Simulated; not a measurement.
Step 1 of the relaxation of N interstitial in NiAl (Pm-3m), charge 0: positions (Å) and forces (eV/Å). These are PBE, PAW (plane waves to 420 eV) values and carry that method's errors. 4×4×4 shifted k-points, no spin polarisation. The relaxation began from host sites. No random moves were made, so the site's symmetry is held. Other starts of this defect can end lower.

```
55
Lattice="8.6784 0.0000 0.0000 0.0000 8.6784 0.0000 0.0000 0.0000 8.6784" Properties=species:S:1:pos:R:3:forces:R:3 pbc="T T T"
Al     1.4464     1.4464     1.4464    7.6392    3.3881    0.0000
Ni     0.0000     0.0000     0.0000    0.0000   -3.2686   -6.9828
Al     1.4464     1.4464     4.3392    0.2037    0.0785    0.2705
Ni     0.0000     0.0000     2.8928    0.0000   -3.2686    6.9828
Al     1.4464     1.4464     7.2320    0.2037    0.0785   -0.2705
Ni     0.0000     0.0000     5.7856    0.0000   -0.0676    0.0000
Al     1.4464     4.3392     1.4464   -0.0048    0.0152    0.0000
Ni     0.0000     2.8928     0.0000    0.0000    0.7507   -0.4880
Al     1.4464     4.3392     4.3392   -0.0396   -0.0050    0.0045
Ni     0.0000     2.8928     2.8928    0.0000    0.7507    0.4880
Al     1.4464     4.3392     7.2320   -0.0396   -0.0050   -0.0045
Ni     0.0000     2.8928     5.7856    0.0000   -0.0224    0.0000
Al     1.4464     7.2320     1.4464    0.4798   -0.6104    0.0000
Ni     0.0000     5.7856     0.0000    0.0000    0.0704    0.0758
Al     1.4464     7.2320     4.3392    0.0554   -0.0660    0.0531
Ni     0.0000     5.7856     2.8928    0.0000    0.0704   -0.0758
Al     1.4464     7.2320     7.2320    0.0554   -0.0660   -0.0531
Ni     0.0000     5.7856     5.7856    0.0000   -0.1021    0.0000
Al     4.3392     1.4464     1.4464    0.0000   -0.0741    0.0000
Ni     2.8928     0.0000     0.0000    0.1498   -0.0335    0.0655
Al     4.3392     1.4464     4.3392    0.0000   -0.0067    0.0311
Ni     2.8928     0.0000     2.8928    0.1498   -0.0335   -0.0655
Al     4.3392     1.4464     7.2320    0.0000   -0.0067   -0.0311
Ni     2.8928     0.0000     5.7856    0.0362    0.0110    0.0000
Al     4.3392     4.3392     1.4464    0.0000    0.0216    0.0000
Ni     2.8928     2.8928     0.0000   -0.1190   -0.0688    0.0062
Al     4.3392     4.3392     4.3392    0.0000    0.0000    0.0102
Ni     2.8928     2.8928     2.8928   -0.1190   -0.0688   -0.0062
Al     4.3392     4.3392     7.2320    0.0000    0.0000   -0.0102
Ni     2.8928     2.8928     5.7856    0.0080    0.0152    0.0000
Al     4.3392     7.2320     1.4464    0.0000    0.0267    0.0000
Ni     2.8928     5.7856     0.0000    0.0179   -0.0202   -0.0196
Al     4.3392     7.2320     4.3392    0.0000    0.0016    0.0188
Ni     2.8928     5.7856     2.8928    0.0179   -0.0202    0.0196
Al     4.3392     7.2320     7.2320    0.0000    0.0016   -0.0188
Ni     2.8928     5.7856     5.7856    0.0107    0.0212    0.0000
Al     7.2320     1.4464     1.4464   -7.6392    3.3881    0.0000
Ni     5.7856     0.0000     0.0000   -0.1498   -0.0335    0.0655
Al     7.2320     1.4464     4.3392   -0.2037    0.0785    0.2705
Ni     5.7856     0.0000     2.8928   -0.1498   -0.0335   -0.0655
Al     7.2320     1.4464     7.2320   -0.2037    0.0785   -0.2705
Ni     5.7856     0.0000     5.7856   -0.0362    0.0110    0.0000
Al     7.2320     4.3392     1.4464    0.0048    0.0152    0.0000
Ni     5.7856     2.8928     0.0000    0.1190   -0.0688    0.0062
Al     7.2320     4.3392     4.3392    0.0396   -0.0050    0.0045
Ni     5.7856     2.8928     2.8928    0.1190   -0.0688   -0.0062
Al     7.2320     4.3392     7.2320    0.0396   -0.0050   -0.0045
Ni     5.7856     2.8928     5.7856   -0.0080    0.0152    0.0000
Al     7.2320     7.2320     1.4464   -0.4798   -0.6104    0.0000
Ni     5.7856     5.7856     0.0000   -0.0179   -0.0202   -0.0196
Al     7.2320     7.2320     4.3392   -0.0554   -0.0660    0.0531
Ni     5.7856     5.7856     2.8928   -0.0179   -0.0202    0.0196
Al     7.2320     7.2320     7.2320   -0.0554   -0.0660   -0.0531
Ni     5.7856     5.7856     5.7856   -0.0107    0.0212    0.0000
N      0.0000     0.7359     1.4464    0.0000   -0.0975    0.0000
```

The cell's energy here lies 3.80 eV above the relaxed end, reached after 9 steps.
